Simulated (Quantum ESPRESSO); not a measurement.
Input and output of a self-consistent single point for Mg6Si5 (Pm, 22 atoms in the cell) (Quantum ESPRESSO).

Method: PBEsol, GBRV 1.5 ultrasoft (PBESOL) pseudopotentials (plane waves; Quantum ESPRESSO).

```xyz
22
Lattice="7.0419 0.0000 0.0000 0.0000 4.1335 0.0000 -2.2513 0.0000 14.5060" Properties=species:S:1:pos:R:3 pbc="T T T"
Mg     0.7342     2.0668    13.8206
Mg     4.2066     2.0668     8.1744
Mg     1.5924     0.0000     4.2334
Mg     5.1379     2.0668    11.3916
Mg     1.6453     2.0668    10.3567
Mg     3.6529     2.0668     2.8992
Mg     5.0305     0.0000     5.8786
Mg     1.9095     0.0000     7.5793
Mg     2.7358     0.0000    12.2941
Mg     0.4838     2.0668     1.7211
Mg     4.9110     0.0000     0.7948
Mg    -1.5983     0.0000    13.8379
Si    -0.1141     2.0668     8.3237
Si     0.7115     2.0668     6.1407
Si     2.3398     0.0000     1.4545
Si     0.0855     0.0000    11.7352
Si     3.6697     0.0000     9.7995
Si     3.0712     2.0668     5.6655
Si     5.8961     0.0000     3.1780
Si    -0.8978     0.0000     9.4594
Si     3.6225     2.0668    13.8070
Si     6.2838     2.0668     4.3267
```

Reference input (self-consistent single point, DFT, PBEsol, plane waves, GBRV 1.5 ultrasoft (PBESOL) pseudopotentials): ecutwfc = 40 Ry; ecutrho = 200 Ry; occupations = smearing; smearing = gauss; degauss = 0.0099958 Ry; potentials = {Mg: mg_pbesol_v1.4.uspp.F.UPF, Si: si_pbesol_v1.uspp.F.UPF}; K_POINTS = automatic 3 5 2 1 1 1; conv_thr = 1e-09 Ry; mixing_beta = 0.5. This run's input differs from it in these lines:

```diff
@@ -14,5 +14,3 @@
     ecutrho = 200,
-    occupations = 'smearing',
-    smearing = 'gauss',
-    degauss = 0.0099958,
+    occupations = 'tetrahedra_lin',
 /
```

The program printed (abridged):

```
     Self-consistent Calculation

     iteration #  1     ecut=    40.00 Ry     beta= 0.50

     total energy              =   -1595.77228632 Ry
     estimated scf accuracy    <       3.41660821 Ry

     iteration #  2     ecut=    40.00 Ry     beta= 0.50

     total energy              =   -1590.22253003 Ry
     estimated scf accuracy    <     108.27861713 Ry

     iteration #  3     ecut=    40.00 Ry     beta= 0.50

     total energy              =   -1596.84912871 Ry
     estimated scf accuracy    <       3.56218677 Ry

   [... 14 blocks of this kind left out ...]

     iteration # 18     ecut=    40.00 Ry     beta= 0.50

     total energy              =   -1597.01821988 Ry
     estimated scf accuracy    <          2.7E-09 Ry

     iteration # 19     ecut=    40.00 Ry     beta= 0.50
     End of self-consistent calculation

     the Fermi energy is     7.0186 ev

!    total energy              =   -1597.01821988 Ry
     estimated scf accuracy    <          2.0E-10 Ry

     convergence has been achieved in  19 iterations

     Forces acting on atoms (cartesian axes, Ry/au):

     atom    1 type  1   force =    -0.00223926    0.00000000    0.00001506
     atom    2 type  1   force =     0.00554025    0.00000000   -0.00075349
     atom    3 type  1   force =    -0.00617008    0.00000000   -0.00308751
     atom    4 type  1   force =     0.00143004    0.00000000    0.00160099
     atom    5 type  1   force =    -0.00207684    0.00000000   -0.00165097
     atom    6 type  1   force =     0.00157364    0.00000000    0.00319292
     atom    7 type  1   force =     0.00031077    0.00000000   -0.00513825
   [... lines left out ...]

     Total force =     0.033064     Total SCF correction =     0.000057

          total   stress  (Ry/bohr**3)                   (kbar)     P=      -10.15
  -0.00015978   0.00000000  -0.00002724          -23.50        0.00       -4.01
   0.00000000   0.00006115   0.00000000            0.00        8.99        0.00
  -0.00002724   0.00000000  -0.00010843           -4.01        0.00      -15.95

   JOB DONE.
```

The run converged in 19 iterations. Against the reference run the free energy goes up by 5.2 meV/atom, the pressure moves little (-1.01 to -1.02 GPa) and the largest force goes from 0.562 to 0.544 eV/Å. Nearly all of the energy change is the smearing (−TS) term, which the reference's free energy includes and the tetrahedron energy lacks. Quantum ESPRESSO warns that forces and stresses with tetrahedra are not recommended.

The starting cell comes from a database of computed structures (which also holds hypothetical and non-ambient phases and stackings), without a prior relaxation at this level.

Cost on one core of a shared machine: roughly 8 min.
